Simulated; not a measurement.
Consider PbTiO3 in the cubic perovskite structure (space group Pm-3m, No. 221; a = 3.9664 Å).

Levels (PAW): PBE (420 eV, scalar-relativistic without spin-orbit coupling); PBE+SOC (420 eV, spin-orbit coupling included).

The geometry is relaxed with PBE.

| Property | Value |
|---|---|
| PBE smallest direct gap | 1.66 eV |
| PBE hole mass | 0.24 mₑ along k, 0.77 mₑ across (at X) |
| PBE lowest conduction level above the VBM at special points | Γ 1.66 eV; X 1.66 eV; M 3.29 eV; R 3.60 eV |

Question: What does PBE+SOC give at this geometry for the electron mass, smallest direct gap, hole mass and lowest conduction level above the VBM at special points?

Answer: The electron mass (degenerate bands, along [100]) amounts to 0.47, 1.4 mₑ (at Γ); the smallest direct gap shrinks by 0.025 eV (1.66 eV → 1.64 eV); the hole mass becomes 0.23 mₑ along k, 0.76 mₑ across (at X) (PBE: 0.24 mₑ along k, 0.77 mₑ across (at X)); the lowest conduction level above the VBM at special points changes from Γ 1.66 eV; X 1.66 eV; M 3.29 eV; R 3.60 eV to Γ 1.62 eV; X 1.64 eV; M 3.25 eV; R 3.35 eV.

Single points use the geometry relaxed with PBE. Differences between runs with and without spin-orbit coupling are approximate. Spin-orbit coupling, missing from the scalar runs, can matter with Pb. Masses are band curvatures over ±0.01 Å⁻¹ around the edge. Along k means along the line from Γ to the band edge. Stability against distortions was not tested. The runs without spin-orbit coupling are not spin-polarised. Many cubic perovskites are stable only at high temperature; tilts and polar distortions were not tested. This is not the structure that PbTiO3 has at room temperature and ambient pressure.
